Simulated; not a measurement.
**CsH (Pm-3m, No. 221; start mp-632319; CsCl-type, the high-pressure phase, here at zero pressure; CsH is rocksalt at ambient pressure): properties by level of theory**

```csv
level (code),equilibrium lattice constant a (Å),formation enthalpy (eV/atom)
PBE-D4,3.766,-0.275
r²SCAN-D4,3.780,-0.312
r²SCAN+rVV10,3.761,-0.300
```

Caveats: the relaxation could not lower the start's symmetry, so the cell can be a saddle point above a distorted one (PBE-D4, r²SCAN-D4, r²SCAN+rVV10). The program's density-functional and Hartree–Fock values are scalar-relativistic unless marked +SOC, with PAW data made under PBE.

Computed values are for the static lattice.

A start named mp-… is a Materials Project structure.

The program is a first-principles code.
